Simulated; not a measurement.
## A computed series for ZrN: response to strain

Take ZrN in the rock salt structure (space group Fm-3m, No. 225; relaxed with 0.1 eV smearing) as the base.

```yaml
crystal:
  lattice:
    - [0.00000, 2.29322, 2.29322]
    - [2.29322, 0.00000, 2.29322]
    - [2.29322, 2.29322, 0.00000]
  atoms:
    - { symbol: N, position: [0.00000, 0.00000, 0.00000] }
    - { symbol: Zr, position: [0.50000, 0.50000, 0.50000] }
```

Cartesian axes are those of the cell as printed.

Strains are applied to the cell and any free atomic positions relax; under stress the whole cell relaxes.

All numbers come from Kohn–Sham DFT with the r2SCAN functional, run with PAW and 500 eV plane waves, without spin-orbit coupling.

Candidates:
(a) uniaxial strain ε_zz = −0.78 %
(b) uniaxial stress, 8 GPa compression along x
(c) isotropic strain +0.53 %
(d) isotropic strain −5.87 %
(e) uniaxial strain ε_zz = −2.21 %

Notes on the quantities. energy relative to the base: free energy F.

**Question.** Order them by energy relative to the base, lowest first.

**Answer.** (a) uniaxial strain ε_zz = −0.78 % (+1.3 meV/atom), (c) isotropic strain +0.53 % (+2.5 meV/atom), (b) uniaxial stress, 8 GPa compression along x (+4.2 meV/atom), (e) uniaxial strain ε_zz = −2.21 % (+11 meV/atom), (d) isotropic strain −5.87 % (+0.372 eV/atom)

Stability under load was not tested beyond the relaxation. The final runs are not spin-polarised. An odd electron count without spin: ZrN.
